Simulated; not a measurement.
Quick settings and what they miss: MgSe (Fm-3m, 2 atoms in the cell)

Self-consistent single point.

```yaml
crystal:
  lattice:
    - [0.00000, 2.74849, 2.74849]
    - [2.74849, 0.00000, 2.74849]
    - [2.74849, 2.74849, 0.00000]
  atoms:
    - { symbol: Mg, position: [0.00000, 0.00000, 0.00000] }
    - { symbol: Se, position: [0.50000, 0.50000, 0.50000] }
```

Level of theory: PBE, PAW files (plane waves).

Base settings: basis.ecutwfc = 420 eV; kpoints.mp_grid.grid = 7 7 7; hamiltonian.xc = pbe; hamiltonian.pseudopotentials = {kind: paw} (the program's default PAW files); scf.occupations.method = fermi_dirac; scf.occupations.width = 0.05 eV.

Tight run (finer mesh or higher cutoff; not a proven limit): basis.ecutwfc: 420 eV → 590 eV; kpoints.mp_grid.grid: 7 7 7 → 10 10 10; scf.convergence.dr2_threshold: default (1e-07 eV) → 1e-09 eV. It gave gap on the k-point mesh 1.78 eV; pressure 0.37 GPa.

Quick runs, as changes from the base:
- A: the base itself
- B: basis.ecutwfc: 420 eV → 210 eV; kpoints.mp_grid.grid: 7 7 7 → 8 8 8; scf.occupations.width: 0.05 eV → 0.2 eV
- C: basis.ecutwfc: 420 eV → 335 eV; kpoints.mp_grid.grid: 7 7 7 → 2 2 2; scf.occupations.method: fermi_dirac → methfessel_paxton; scf.occupations.width: 0.05 eV → 0.5 eV; scf.convergence.dr2_threshold: default (1e-07 eV) → 0.0001 eV
- D: basis.ecutwfc: 420 eV → 250 eV; kpoints.mp_grid.grid: 7 7 7 → 1 1 1; hamiltonian.xc: pbe → lda; scf.occupations.method: fermi_dirac → methfessel_paxton; scf.occupations.width: 0.05 eV → 0.136 eV [LDA (PW92)]
- E: basis.ecutwfc: 420 eV → 250 eV; kpoints.mp_grid.grid: 7 7 7 → 3 3 3; hamiltonian.xc: pbe → lda; scf.convergence.dr2_threshold: default (1e-07 eV) → 0.0001 eV [LDA (PW92)]
- F: kpoints.mp_grid.grid: 7 7 7 → 4 4 4; hamiltonian.xc: pbe → b3lyp [B3LYP]
- G: kpoints.mp_grid.grid: 7 7 7 → 4 4 4; hamiltonian.xc: pbe → hse06 [HSE06]

Energies are extrapolated to zero smearing width, which holds to low order in the width alone.

Dashes: gap of C, D, left out as unsure on this mesh or at this smearing; energy of D, E, F, G, another energy zero; count of F, G, another kind of functional, whose work the count does not hold.

Gaps are read on each run's own mesh, which may miss the band edges.

† marks runs with another functional, U, potentials or spin treatment: their distance from the tight run is not a convergence error alone.

The count of work is k-points × plane waves × bands × iterations; it is no time. 

Pressures in the table are the program's without its Pulay estimate, at a fixed set of plane waves; the tight run's value above holds the estimate.

The starting cell comes from a database of computed structures (which also holds hypothetical and non-ambient phases and stackings), without a prior relaxation at this level. Its lattice was rescaled by a random factor within 2.5 % of one.

```
run  energy less tight (meV/atom)  pressure less tight (GPa)  gap on the mesh less tight (eV)  count of work / tight
---  ----------------------------  -------------------------  -------------------------------  ---------------------
A                             1.1                       0.00                            0.208                   0.24
B                          1886.4                     -78.45                            0.074                   0.12
C                           802.2                       5.75                                –                  0.016
D†                              –                       9.79                                –                 0.0046
E†                              –                     -22.81                            0.365                  0.011
F†                              –                       0.95                            1.290                      –
G†                              –                      -1.14                            0.845                      –
```

Among the runs at the tight run's level, the energy misses run from 1.1 to 1886.4 meV/atom.

Left out of this page: 1 run of the series unsound by tests on forces, stress, charge or solver warnings.

Keys are those of the program.
